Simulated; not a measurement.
ZnCu2SnS4: tensor shear ε_xz = +1.20 %

Consider ZnCu$_{2}$SnS$_{4}$ (space group I-4, No. 82; a = 5.468 Å, c = 10.935 Å). Axes: x, y, z lie along a, b, c of the conventional cell.

The change: a pure shear with ε_xz = ε_zx = 0.0120, atoms relaxed at fixed cell.

Calculations: PBE (plane waves to 420 eV, PAW, no spin-orbit coupling). Settings: 9×9×9 k-points, 0.05 eV Fermi–Dirac smearing.

- Volume per atom: 20.43 Å³ (base 20.44 Å³)
- Space group: P1 (No. 1) (base I-4 (No. 82))
- Energy relative to the base (free energy F): +1.5 meV/atom
- Pressure (mean of the normal stresses, compression positive): 0.0 GPa (base 0.0 GPa)
- Band gap: zero (base zero)
- Valley order (the lowest conduction-band minima on the path, energy above the VBM, named in the base's zone): Γ 0.03 eV; X (1/2, 1/2, 0) 0.45 eV; X (0, 0, 1/2) 0.45 eV (base Γ 0.05 eV; X (0, 0, 1/2) 0.47 eV)
- Largest internal atomic displacement: 0.019 Å
- Stress (xx, yy, zz, yz, xz, xy; compression positive): (0.0, 0.0, 0.0, 0.0, -1.0, 0.0) GPa (rough)

Without a gap, meshes like the base's 9×9×9 leave anisotropic stresses uncertain by several tenths of a GPa, and small strain energies with them. The cells carry an imposed strain or load. Stability against distortions was not tested. All final runs are without spin polarisation. Gaps under 0.05 eV, about the width of the smearing, are given as zero. A zero or small gap of ZnCu2SnS4 can be the functional's error rather than a property of the material.

The program is a code for electronic structure.
